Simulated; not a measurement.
Start of a relaxation of (Si)1/(Ge)5 zinc blende (110) superlattice on Ge (the substrate's cell is 0.3 % off cubic on its mesh, so the two in-plane strains differ):

```
CELL_PARAMETERS angstrom
      4.07765     0.00000     0.00000
      0.00000     5.75065     0.00000
      0.00000     0.00000    12.05844
ATOMIC_POSITIONS crystal
  Si 0.00000 0.00000 0.00000
  Si 0.50000 0.25000 0.00000
  Ge 0.50000 0.50000 0.16184
  Ge 0.00000 0.75000 0.16184
  Ge 0.00000 0.00000 0.33092
  Ge 0.50000 0.25000 0.33092
  Ge 0.50000 0.50000 0.50000
  Ge 0.00000 0.75000 0.50000
  Ge 0.00000 0.00000 0.66908
  Ge 0.50000 0.25000 0.66908
  Ge 0.50000 0.50000 0.83816
  Ge 0.00000 0.75000 0.83816
```

All values below come from PBE (plane waves to 420 eV, PAW). No spin–orbit coupling. Its k-point mesh 8×6×3, Fermi–Dirac width 0.01 eV.

Held fixed: cell quantities a, b, angles; free forces relaxed under 0.02 eV/Å.

Task: What does it relax into, and how much energy is released?

Result: The energy falls by 0.046 eV, and the end has space group Pmma, which the start had and the run cannot lower.

```
CELL_PARAMETERS angstrom
      4.07765     0.00000     0.00000
      0.00000     5.75065     0.00000
      0.00000     0.00000    12.06927
ATOMIC_POSITIONS crystal
  Si 0.00000 0.00959 0.00000
  Si 0.50000 0.24041 0.00000
  Ge 0.50000 0.49817 0.16087
  Ge 0.00000 0.75183 0.16087
  Ge 0.00000 0.99934 0.33095
  Ge 0.50000 0.25066 0.33095
  Ge 0.50000 0.49997 0.50000
  Ge 0.00000 0.75003 0.50000
  Ge 0.00000 0.99934 0.66905
  Ge 0.50000 0.25066 0.66905
  Ge 0.50000 0.49817 0.83913
  Ge 0.00000 0.75183 0.83913
```
